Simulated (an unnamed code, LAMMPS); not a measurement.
**Σ41 (001) twist, annealed from start 2, in Si (diamond structure)**

Cell 24.77 × 24.77 × 28.84 Å, Si868, 868 atoms. Prepared with modified Tersoff potential of Kumagai et al. (Si.tersoff.mod) (LAMMPS): 40 ps at 1250 K, cooling over 40 ps and minimisation with the cell free along the normal, at the potential's lattice parameter; then scaled to the PBE one. 

That structure was relaxed on with PBE, support functions at accuracy medium on the grid of 420 eV (unnamed code). Basis: localised support functions (accuracy medium) on a full density matrix. k-points: zone centre alone; occupations: Fermi-Dirac, 0.020 eV; spin polarisation not allowed. Scalar-relativistic, no spin-orbit coupling.

The relaxation was stopped after a set number of steps, with force components up to 0.128 eV/Å left.

Task: What does DFT change in the classical structure?

Result: The energy falls by 10.7 meV an atom over 14 steps; atoms move by 0.143 Å root mean square, 0.98 Å at most.
```csv
quantity,classical minimum,after DFT steps
3-fold atoms (%),0.1,0.8
4-fold atoms (%),92.1,95.9
5-fold atoms (%),7.7,3.3
6-fold atoms (%),0.1,0.0
spread of bond angles (°),10.8,9.1
"energy over the crystal(s), each by its own level (eV/atom)",0.111,0.106
```
